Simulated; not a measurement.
**LaAlO3, response to strain**

Consider LaAlO3 (space group R-3c, No. 167; a = 5.3670 Å, c = 13.1080 Å (hexagonal axes)). Axes: x lies along a and z along c of the hexagonal cell.

Strains are applied to the cell and any free atomic positions relax.

Level of theory: r2SCAN (PAW; 500 eV plane waves; spin-orbit coupling left out), earlier PAW set.

**Question.** Only one of these has a direct gap. Which?
A. isotropic strain +4.02 %
B. tensor shear ε_xz = +2.54 %
C. isotropic strain −2.66 %

**Answer.** C, isotropic strain −2.66 %. Computed: isotropic strain +4.02 %: indirect, F → Γ; isotropic strain −2.66 %: direct at Γ; tensor shear ε_xz = +2.54 %: indirect, T → Γ

No phonon test of stability was made. Labels are those of the standard path for the cell's own space group.
